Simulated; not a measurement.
Starting geometry of a relaxation of a model of amorphous Si₃₀N₄₁Ga, as a machine-learned potential (CHGNet) left it. It is a model cell: composition and starting density were chosen by hand, and all elements were melted together.

```xyz
72
Lattice="9.3263 0.0000 0.0000 0.0000 9.3263 0.0000 0.0000 0.0000 9.3263" Properties=species:S:1:pos:R:3 pbc="T T T"
Si     0.8081     6.7915     2.8648
Si     0.3760     0.4949     2.7757
Si     2.1395     2.8268     2.9568
Si     5.6217     7.3801     6.8334
Si     6.1928     4.6007     2.5224
Si     6.4145     2.9622     0.0789
Si     4.9472     9.2508     4.4559
Si     8.6994     5.0536     0.6798
Si     3.7063     5.1826     6.7112
Si     1.1944     8.8614     7.5916
Si     6.0103     6.9932     3.5093
Si     5.6529     9.1774     9.3147
Si     8.8728     4.7459     3.6805
Si     6.8962     0.4437     1.9955
Si     2.2428     0.8681     5.0944
Si     4.5164     2.6597     1.4755
Si     3.3148     3.9463     9.2734
Si     4.6162     2.8912     4.6591
Si     8.6756     8.2070     0.4819
Si     3.2348     7.2942     4.5078
Si     0.9543     3.7815     7.6886
Si     8.5535     6.4819     7.4446
Si     2.8013     0.4832     0.5026
Si     0.1275     2.5926     1.4684
Si     8.8788     2.0693     5.3430
Si     3.4217     7.2640     9.0438
Si     1.0052     6.2624     5.8947
Si     8.5027     1.3737     7.6333
Si     3.4408     5.5949     2.0348
Si     6.3032     1.1033     6.6910
N      6.1697     8.8154     3.2870
N      3.2392     9.0116     4.2180
N      3.4077     2.0214     0.1706
N      4.2076     8.5907     0.6633
N      5.2310     1.3727     5.3694
N      4.3379     6.6037     7.6558
N      3.1186     3.8384     1.9782
N      6.9604     2.1970     7.9747
N      0.3152     3.6520     0.0533
N      0.6227     0.9698     4.4030
N      0.5633     3.4059     2.9429
N      2.6933     6.1817     5.6891
N      7.3153     4.0689     1.1817
N      4.8815     4.2462     5.7468
N      8.5928     6.5670     9.1462
N      2.9400     2.4119     4.4176
N      7.0390     5.5721     3.7637
N      9.1439     0.1560     8.6402
N      0.3278     2.4130     6.9072
N      8.3494     1.3520     2.1023
N      5.0693     7.4756     5.0332
N      1.6423     1.3495     1.8534
N      5.3929     3.1391     3.0665
N      3.0091     5.7534     0.4234
N      0.3662     7.6047     6.7539
N      7.8568     0.8619     6.0850
N      2.6968     4.0725     7.6509
N      2.0897     8.4165     8.9808
N      9.2382     5.5855     2.1378
N      0.2323     5.1456     6.9646
N      5.8374     1.4520     0.9955
N      0.2268     8.2454     2.0964
N      7.0290     8.5552     0.7887
N      5.7375     9.0014     7.5519
N      2.2151     0.4607     6.6757
N      0.2782     6.1903     4.3922
N      2.5582     6.6807     3.0168
N      5.0068     3.8550     0.2463
N      8.1388     3.5651     4.8287
N      7.0012     6.3683     6.7298
N      5.0899     5.9865     2.4007
Ga     6.7844     4.7634     5.5954
```

These are PBE, scalar-relativistic without spin-orbit coupling (plane waves to 420 eV, PAW) values and carry that method's errors. Sampling: the zone centre alone; Fermi-Dirac width 0.02 eV; no spin polarisation. The cell is held.

Bonds are counted up to Si-Si 2.60 Å, Si-N 2.12 Å, Si-Ga 2.56 Å, N-N 1.70 Å, N-Ga 2.32 Å, Ga-Ga 2.68 Å. Two cations that share two anions don't count as bonded, nor two that share one unless they lie closer than Si-Si 2.38 Å, Si-Ga 2.49 Å, Ga-Ga 2.61 Å.

**Question.** What does the relaxation do?

**Answer.** The energy falls by 11 meV/atom in 13 steps, and the largest force component goes from 1.20 to 0.016 eV/Å. The run converged. Stress components of up to 7.0 GPa stay. Mean coordination at one set of cut-offs (metal atoms count anions alone where O, N, F or Cl are present): Si 4.10 to 4.10, N 3.10 to 3.10, Ga 4.00 to 4.00. A later run seeded with moments lost them.

**Question.** How do the atoms move (Å, apart from the cell's own change and a common shift)?

**Answer.** 
| atom | dx | dy | dz |
|---|---|---|---|
| Si24 | -0.48 | 0.30 | 0.08 |
| N52 | 0.24 | -0.20 | 0.10 |
| N43 | 0.12 | -0.14 | 0.05 |
| N68 | 0.06 | 0.05 | 0.14 |
| Si8 | 0.06 | 0.11 | -0.07 |
| Si3 | -0.06 | -0.11 | -0.08 |
| Si2 | 0.10 | 0.03 | -0.04 |
| Si5 | -0.09 | -0.04 | -0.04 |
| N58 | -0.06 | -0.05 | 0.06 |
| N47 | 0.02 | -0.04 | -0.09 |
| N32 | 0.02 | -0.01 | 0.09 |
| N64 | 0.08 | -0.04 | -0.01 |
| N45 | 0.01 | 0.06 | -0.06 |
| Si16 | -0.02 | -0.05 | 0.06 |
| N39 | -0.05 | 0.05 | -0.03 |
| Si17 | -0.04 | 0.01 | 0.06 |
| Si22 | 0.01 | 0.04 | -0.06 |
| N53 | -0.06 | -0.03 | 0.03 |
| N62 | -0.06 | 0.03 | 0.02 |
| N65 | 0.06 | 0.01 | 0.04 |
| N37 | -0.05 | -0.02 | -0.05 |
| Si29 | -0.06 | 0.04 | 0.01 |
| Si19 | 0.05 | 0.04 | -0.02 |
| N34 | 0.01 | -0.01 | -0.06 |
| Si23 | 0.01 | -0.03 | 0.06 |
| N59 | -0.04 | 0.05 | -0.02 |
| N36 | 0.03 | -0.05 | 0.02 |
| N55 | 0.03 | 0.04 | -0.04 |
| Si18 | -0.05 | 0.00 | 0.03 |
| N67 | -0.02 | 0.05 | 0.01 |
| N33 | 0.06 | -0.01 | -0.01 |
| Si14 | 0.05 | -0.02 | 0.02 |
| Si20 | 0.05 | -0.02 | 0.00 |
| N71 | -0.04 | -0.01 | 0.02 |
| N51 | 0.02 | -0.03 | -0.03 |
| N70 | 0.01 | -0.03 | -0.04 |
| Si6 | -0.01 | -0.05 | 0.01 |
| Si1 | -0.03 | 0.03 | 0.00 |
| N31 | 0.04 | -0.01 | 0.02 |
| Si4 | 0.01 | -0.04 | 0.00 |
| N61 | 0.02 | -0.03 | 0.03 |
| N48 | 0.02 | 0.02 | -0.03 |
| Si15 | 0.00 | 0.03 | 0.03 |
| N41 | -0.03 | -0.01 | -0.02 |
| N46 | -0.03 | 0.02 | -0.02 |
| Si11 | 0.02 | -0.01 | -0.03 |
| N69 | 0.00 | 0.00 | -0.04 |
| N50 | 0.04 | 0.00 | -0.02 |
| N42 | 0.02 | -0.03 | -0.01 |
| Si12 | 0.02 | -0.02 | -0.02 |
| N54 | -0.04 | 0.00 | 0.00 |
| Si7 | 0.02 | -0.02 | 0.02 |
| N38 | -0.03 | 0.01 | -0.01 |
| N49 | -0.01 | 0.03 | -0.02 |
| N57 | -0.01 | 0.01 | 0.03 |
| Si28 | 0.01 | 0.03 | 0.00 |
| Si13 | -0.02 | 0.02 | 0.01 |
| N63 | 0.03 | 0.00 | 0.00 |
| Si10 | 0.03 | 0.02 | 0.00 |
| N40 | 0.02 | 0.02 | -0.02 |
| Si9 | 0.00 | -0.03 | 0.01 |
| Ga72 | 0.00 | -0.02 | -0.02 |
| N44 | 0.00 | -0.01 | 0.03 |
| Si27 | 0.03 | 0.01 | -0.01 |
| N60 | 0.01 | 0.01 | -0.02 |
| Si25 | 0.01 | 0.00 | -0.03 |
| Si21 | -0.02 | 0.02 | 0.00 |
| N56 | 0.01 | 0.02 | -0.02 |
| Si26 | -0.02 | 0.00 | -0.01 |
| Si30 | 0.00 | -0.02 | -0.01 |
| N66 | 0.01 | -0.01 | 0.00 |
| N35 | 0.00 | 0.00 | 0.00 |
